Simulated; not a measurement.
Base system: Hf in the hcp (Mg type) structure (space group P6_3/mmc, No. 194; a = 3.204 Å, c = 5.073 Å; relaxed with 0.1 eV smearing). Axes: x lies along a and z along c of the hexagonal cell.

Calculations: DFT with PBE, PAW potentials and a 420 eV plane-wave cutoff, no spin-orbit coupling.

Before the change:

The band gap is zero.

One thing is altered: the cell is compressed by 2.50 % along x with no lateral relaxation, atoms relaxed at fixed cell.

Question: How does this affect the largest internal atomic displacement?

Answer: The largest internal atomic displacement is 0.020 Å.

Question: What happens to the band gap?

Answer: The band gap remains zero.

The cells carry an imposed strain or load. Whether these cells are dynamically stable was not tested. The final runs are not spin-polarised.
